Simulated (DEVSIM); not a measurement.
Structure: GaP n-i-p diode, at 300 K.

```
layer (left to right)  material  thickness (μm)  Nd (cm⁻³)  Na (cm⁻³)  τn (s)  τp (s)
---------------------  --------  --------------  ---------  ---------  ------  ------
1                           GaP            1.00       2e18          -  2.1e-6  2.1e-6
2                           GaP            38.0          -     4.1e12  2.1e-6  2.1e-6
3                           GaP           0.260          -     2.5e17  2.1e-6  2.1e-6
```

Left contact: ohmic. Right contact: ohmic. Voltage is applied to the left contact. Recombination: SRH at mid-gap, radiative, Auger. Mobility is μmin + (μ − μmin)/(1 + (N/Nref)^α).

The device is made up for the run: typed textbook-type constants, with dimensions and the other settings drawn at random. Values at 300 K.

| parameter | GaP |
|---|---|
| gap (eV) | 2.26 |
| affinity (eV) | 3.8 |
| permittivity | 11.1 |
| Nc (cm⁻³) | 1.8e19 |
| Nv (cm⁻³) | 1.9e19 |
| μn (cm²/Vs) | 250 |
| μp (cm²/Vs) | 150 |
| μn,min | 10 |
| μp,min | 10 |
| Nref,n | 4.4e18 |
| Nref,p | 1e18 |
| αn | 0.8 |
| αp | 0.85 |
| B (cm³/s) | 1e-13 |
| Cn (cm⁶/s) | 1e-30 |
| Cp (cm⁶/s) | 1e-30 |

Simulated with DEVSIM: 1D drift-diffusion, Boltzmann statistics, complete ionisation; no tunnelling, impact ionisation, image-force lowering or self-heating.

Base results: dark forward voltage at 100 A/cm² (V) 2.061.

Question: What follows from this one change: minority lifetime in layer 2 2.1e-06 → 6.3e-06 s?

Answer: dark forward voltage at 100 A/cm² 2.061 → 2.055 V.

Question: What follows from this one change: constant mobility in place of the doping-dependent one?

Answer: dark forward voltage at 100 A/cm² 2.061 → 2.078 V.
